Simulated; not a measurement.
Terminations of the (0001) surface of hcp Co, ferromagnetic, measured from the surface 'a pseudomorphic layer of Ag in the other hollow'. Atoms come from or go to: Ag: fcc Ag, Bi: rhombohedral Bi, Co: hcp Co, ferromagnetic, Cr: bcc Cr, antiferromagnetic, Fe: bcc Fe, ferromagnetic, Ga: alpha gallium, Ge: germanium, I: ½ I2(g), In: tetragonal indium, Mn: fcc-type Mn, layered antiferromagnet, Mo: bcc Mo, Pd: fcc Pd. ΔE is the energy of forming the row's surface from that one (negative: more stable at these reservoirs); the vacuum level's shift is aligned on the shared bottom. No zero-point or thermal terms. These are constructed structures in small cells; real faces may alloy, dewet or reconstruct in larger ones, and not all known structures of the face are among them. Slabs of about 10 Å, Fermi-Dirac smearing of 0.1 eV. Bottom of the slabs: a bare face, its two planes held. Relaxed from the named starts with such symmetry as they have, on meshes of like density; energies extrapolated to zero smearing; spin only where a row says so; no spin-orbit coupling, no U. Brackets mark spin-polarised runs, whose order is one that fits the cell. Where a second, spin-polarised start was run, the lower counts. A dash marks a value that is undefined for that row (no clear gap, or no work function of a gapped slab) or was not read reliably on its mesh.

All values below come from PBE (plane waves to 420 eV, PAW).

| surface | atoms added per 1x1 | ΔE per 1x1 (eV) | shift of the vacuum level (eV) | work function (eV) |
|---|---|---|---|---|
| a layer of Mo in place of the second plane [spin, 5.6 μB a cell] | -1 Ag, -1 Co, +1 Mo | ? | -0.06 | 4.73 |
| one row in 3 of the top plane missing [spin, 28.5 μB a cell] | -1 Ag, -0.333 Co | -0.28 | -0.45 | 4.33 |
| a pseudomorphic layer of Cr in the host's stacking [spin, 8.8 μB a cell] | -1 Ag, +1 Cr | -0.01 | 0.51 | 5.29 |
| (√3x√3)R30° surface alloy, Pd on one Co site of the top plane [spin, 28.7 μB a cell] | -1 Ag, -0.333 Co, +0.333 Pd | -0.65 | 0.18 | 4.96 |
| a pseudomorphic layer of Mn in the other hollow [spin, 8.4 μB a cell] | -1 Ag, +1 Mn | -0.13 | 0.46 | 5.24 |
| a layer of Fe in place of the second plane [spin, 10.8 μB a cell] | -1 Ag, -1 Co, +1 Fe | -0.39 | 0.22 | 5.01 |
| a pseudomorphic layer of Ge in the other hollow [spin, 9.5 μB a cell] | -1 Ag, +1 Ge | ? | -0.75 | 4.04 |
| p(2x2) layer of I, one a cell, on the site that continues the host's stacking [spin, 39.5 μB a cell] | -1 Ag, +0.25 I | -1.05 | -0.41 | 4.38 |
| a pseudomorphic layer of In in the other hollow [spin, 9.7 μB a cell] | -1 Ag, +1 In | ? | -1.72 | 3.06 |
| (√3x√3)R30° layer of Ga, one a cell, on the site that continues the host's stacking [spin, 29.1 μB a cell] | -1 Ag, +0.333 Ga | -0.73 | -0.54 | 4.24 |
| (√3x√3)R30° surface alloy, Bi on one Co site of the top plane (3 Bi–Co bonds broke) [spin, 27.7 μB a cell] | -1 Ag, +0.333 Bi, -0.333 Co | -0.89 | -0.91 | 3.86 |
| a pseudomorphic layer of Mn in the host's stacking [spin, 8.4 μB a cell] | -1 Ag, +1 Mn | ? | 0.47 | 5.25 |

Q: What belongs in the gaps?

A: 
- a layer of Mo in place of the second plane [spin, 5.6 μB a cell], ΔE per 1x1 (eV): 0.50
- a pseudomorphic layer of Ge in the other hollow [spin, 9.5 μB a cell], ΔE per 1x1 (eV): -0.35
- a pseudomorphic layer of In in the other hollow [spin, 9.7 μB a cell], ΔE per 1x1 (eV): 1.39
- a pseudomorphic layer of Mn in the host's stacking [spin, 8.4 μB a cell], ΔE per 1x1 (eV): -0.18
